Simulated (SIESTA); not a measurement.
## A self-consistent single point of PbTe (I4mm, 2 atoms in the cell) with SIESTA

Method of the run: GGA PBE, numerical atomic orbitals DZP, PseudoDojo PBE standard norm-conserving potentials (rewritten from UPF to PSML) run with SIESTA 5.4.2.

The input file:

```
# files in the folder: Te.psml Pb.psml (PseudoDojo PBE standard)
SystemName  PbTe
SystemLabel pbte

NumberOfAtoms                2
NumberOfSpecies              2
%block ChemicalSpeciesLabel
  1 52 Te
  2 82 Pb
%endblock ChemicalSpeciesLabel
LatticeConstant              1.0 Bohr
%block LatticeVectors
     0.000000000    6.085503936    6.085503936
     6.085503936    0.000000000    6.085503936
     6.085503936    6.085503936    0.000000000
%endblock LatticeVectors
AtomicCoordinatesFormat      Fractional
%block AtomicCoordinatesAndAtomicSpecies
     0.507763000    0.507763000    0.492237000  1
     0.000000000    0.000000000    0.000000000  2
%endblock AtomicCoordinatesAndAtomicSpecies

XC.functional                GGA
XC.authors                   PBE
PAO.BasisSize                DZP
PAO.EnergyShift              0.01 Ry
MeshCutoff                   400 Ry
%block kgrid.MonkhorstPack
    7   0   0  0.0
    0   7   0  0.0
    0   0   7  0.0
%endblock kgrid.MonkhorstPack
OccupationFunction           FD
ElectronicTemperature        0.05 eV

MaxSCFIterations             150
SCF.Mixer.Method             Broyden
SCF.Mixer.Weight             0.2
SCF.Mixer.History            6
SCF.DM.Tolerance             1.0E-04
Diag.ParallelOverK           true
WriteForces                  true
```

Log, with long lists cut:

```
reinit: Reading from file input.fdf

reinit: System Name: PbTe
reinit: System Label: pbte

coor:   Atomic-coordinates input format  =     Fractional

siesta: Atomic coordinates (Bohr) and species
siesta:      6.08550   6.08550   6.17999  1        1
siesta:      0.00000   0.00000   0.00000  2        2

siesta: System type = bulk

initatomlists: Number of atoms, orbitals, and projectors:      2    36    59

siesta: ******************** Simulation parameters ****************************
redata: Spin configuration                          = none
redata: Time-Reversal Symmetry                      = T
redata: Number of Atomic Species                    =        2
redata: Mesh Cutoff                                 =   400.0000 Ry
redata: Net charge of the system                    =     0.0000 |e|
redata: Min. number of SCF Iter                     =        0
redata: Max. number of SCF Iter                     =      150
redata: SCF convergence failure will abort job
redata: SCF mix quantity                            = Hamiltonian
redata: Mix DM or H after convergence               =   F
redata: Recompute H after scf cycle                 =   F
redata: Mix DM in first SCF step                    =   T
redata: No kicks to SCF
redata: DM Mixing Weight for Kicks                  =     0.5000
redata: Require Harris convergence for SCF          =   F
redata: Harris energy tolerance for SCF             =     0.000100 eV
redata: Require DM convergence for SCF              =   T
redata: DM tolerance for SCF                        =     0.000100
redata: Require EDM convergence for SCF             =   F
redata: EDM tolerance for SCF                       =     0.001000 eV
redata: Require H convergence for SCF               =   T
redata: Hamiltonian tolerance for SCF               =     0.001000 eV
redata: Require (free) Energy convergence for SCF   =   F
redata: (free) Energy tolerance for SCF             =     0.000100 eV
redata: Using DFT-D3 dispersion                     =   F
redata: Using Saved Data (generic)                  =   F
redata: Method of Calculation                       = Diagonalization
redata: Electronic Temperature                      =   580.2259 K
redata: Number of TDED substeps                     =        3
redata: Dynamics option                             = Single-point calculation
redata: Save all siesta data in one NC              =   F
redata: ***********************************************************************

%block SCF.Mixers
  Broyden
%endblock SCF.Mixers

%block SCF.Mixer.Broyden
  # Mixing method
  method broyden

  # Mixing options
  weight 0.2000
  weight.linear 0.2000
  weight.prime 0.2000
  history 6
%endblock SCF.Mixer.Broyden

DM_history_depth set to one: no extrapolation allowed by default for geometry relaxation
Size of DM history Fstack: 1
Total number of electrons:    30.000000
Total ionic charge:    30.000000

* ProcessorY, Blocksize:    1  37

* Orbital distribution balance (max,min):    36    36

 Kpoints in:          196 . Kpoints trimmed:          172

siesta: k-grid: Number of k-points = 172
siesta: k-points from Monkhorst-Pack grid
siesta: k-cutoff (effective) =    15.940 Ang
siesta: k-point supercell and displacements
siesta: k-grid:     7     0     0      0.000
siesta: k-grid:     0     7     0      0.000
siesta: k-grid:     0     0     7      0.000

diag: Algorithm                                     = D&C
diag: Parallel over k                               =   F
diag: Use parallel 2D distribution                  =   F
diag: Parallel block-size                           = 37
diag: Parallel distribution                         =     1 x     1
diag: Used triangular part                          = Lower
diag: Absolute tolerance                            =  0.100E-15
diag: Orthogonalization factor                      =  0.100E-05
diag: Memory factor                                 =  1.0000

superc: Internal auxiliary supercell:     5 x     5 x     5  =     125
superc: Number of atoms, orbitals, and projectors:    250   4500   7375

                        Single-point calculation

superc: Internal auxiliary supercell:     5 x     5 x     5  =     125
superc: Number of atoms, orbitals, and projectors:    250   4500   7375

outcell: Unit cell vectors (Ang):
        0.000000    3.220310    3.220310
        3.220310    0.000000    3.220310
        3.220310    3.220310    0.000000

outcell: Cell vector modules (Ang)   :    4.554206    4.554206    4.554206
outcell: Cell angles (23,13,12) (deg):     60.0000     60.0000     60.0000
outcell: Cell volume (Ang**3)        :     66.7918
new_DM -- step:     1
Initializing Density Matrix...

Attempting to read DM from file... Failed...
DM filled with atomic data:

InitMesh: MESH = 48 x 48 x 48 = 110592
InitMesh: Mesh cutoff (required, used) =   400.000   460.522 Ry

stepf: Fermi-Dirac step function

        iscf     Eharris(eV)        E_KS(eV)     FreeEng(eV)     dDmax    Ef(eV) dHmax(eV)
   scf:    1    -4754.535284    -4751.636182    -4751.636183  0.714419 -3.027248  3.504748
   scf:    2    -4751.898939    -4751.773967    -4751.773969  0.032767 -3.093998  2.367487
   scf:    3    -4751.946004    -4751.878629    -4751.878630  0.062437 -3.237453  0.748557
   scf:    4    -4751.889816    -4751.885682    -4751.885683  0.015640 -3.297555  0.020523
   scf:    5    -4751.885734    -4751.885709    -4751.885710  0.000252 -3.296488  0.018389
   scf:    6    -4751.885753    -4751.885732    -4751.885733  0.000569 -3.295015  0.006676
   scf:    7    -4751.885739    -4751.885736    -4751.885737  0.000300 -3.294230  0.001271
   scf:    8    -4751.885736    -4751.885736    -4751.885737  0.000053 -3.294041  0.000397

SCF Convergence by DM+H criterion
max |DM_out - DM_in|         :     0.0000527777
max |H_out - H_in|      (eV) :     0.0003970205
SCF cycle converged after 8 iterations

Using DM_out to compute the final energy and forces

siesta: E_KS(eV) =            -4751.8857

siesta: E_KS - E_eggbox =     -4751.8857

siesta: Atomic forces (eV/Ang):
     1    0.000002    0.000002   -0.079140
     2   -0.000002   -0.000002    0.076695
   Tot    0.000000    0.000000   -0.002445
   Max    0.079140
   Res    0.044991    sqrt( Sum f_i^2 / 3N )
   Max    0.079140    constrained

Stress tensor Voigt[x,y,z,yz,xz,xy] (kbar):      -30.20      -30.20      -31.69       -0.19       -0.19       -0.19
(Free)E + p*V (eV/cell)    -4750.6060
Target enthalpy (eV/cell)    -4751.8857

siesta: Program's energy decomposition (eV):
siesta: Ebs     =      -693.848148
siesta: Eions   =      5334.354973
siesta: Ena     =       351.373202
siesta: Ekin    =      2481.388172
siesta: Enl     =     -1073.763052
siesta: Eso     =         0.000000
siesta: Edftu   =         0.000000
siesta: DEna    =        21.557403
siesta: DUscf   =         0.474977
siesta: DUext   =         0.000000
siesta: Ex      =     -1126.549848
siesta: Ec      =       -72.011617
siesta: Exc     =     -1198.561465
siesta: Eharris =     -4751.885736
siesta: Etot    =     -4751.885736
siesta: FreeEng =     -4751.885737

siesta: Atomic forces (eV/Ang):
siesta:      1    0.000002    0.000002   -0.079140
siesta:      2   -0.000002   -0.000002    0.076695
siesta: ----------------------------------------
siesta:    Tot    0.000000    0.000000   -0.002445

siesta: Stress tensor (static) (eV/Ang**3):
siesta:    -0.018849   -0.000120   -0.000120
siesta:    -0.000120   -0.018849   -0.000120
siesta:    -0.000120   -0.000120   -0.019782

siesta: Cell volume =         66.791783 Ang**3

siesta: Pressure (static):
siesta:                Solid            Molecule  Units
siesta:           0.00020868          0.00022253  Ry/Bohr**3
siesta:           0.01916024          0.02043187  eV/Ang**3
siesta:          30.69809131         32.73547012  kBar
```

The run converged in 8 iterations.

The starting cell has typed, rounded lattice constants, without a prior relaxation at this level. Its lattice was rescaled by up to half a per cent. One atom was moved a little off its site on purpose. Values carry the incompleteness of an atom-centred basis. With a pressure of about 3 GPa the cell is away from its equilibrium volume at this level.
